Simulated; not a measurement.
Data:

```
Ag
1.0
    2.89296     0.00000     0.00000
    0.00000     4.09127     0.00000
    1.44648     2.04563     1.48940
Ag
1
Cartesian
  0.00000   0.00000   0.00000
```

No spin polarisation.

Method: PBE/PAW, no SOC, earlier PAW set. Γ-centred 27×27×27 mesh, Fermi–Dirac width 0.1 eV.

Problem. Predict the band gap, pressure and space group.

Solution. The band gap is zero and the pressure (mean of the normal stresses, compression positive) comes out as 1.3 GPa. The space group is Immm (No. 71).

The cells carry an imposed strain or load. Stability against distortions was not tested. The cell was made from Ag in the fcc (Cu type) structure (space group Fm-3m, No. 225) by this change: biaxial strain −1.39 %, plane normal [110], relaxed out of plane.
